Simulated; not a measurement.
Cu on the 1x1 (100) surface of fcc Cu, one in a 1x1 cell, energies for each (6.6 Å²). Energies are against an atom of fcc Cu, without zero-point or thermal terms; each row is named by its start.

Computed with PBE (plane waves to 420 eV, PAW).

Task: Which site binds most strongly?
A. bridge Cu-Cu (span 2.6 Å)
B. top Cu
C. hollow Cu-Cu-Cu-Cu over Cu at depth 1.8 Å

Result: C, hollow Cu-Cu-Cu-Cu over Cu at depth 1.8 Å. Adsorption energies: hollow Cu-Cu-Cu-Cu over Cu at depth 1.8 Å -0.02 eV; bridge Cu-Cu (span 2.6 Å) 0.33 eV; top Cu 0.57 eV.
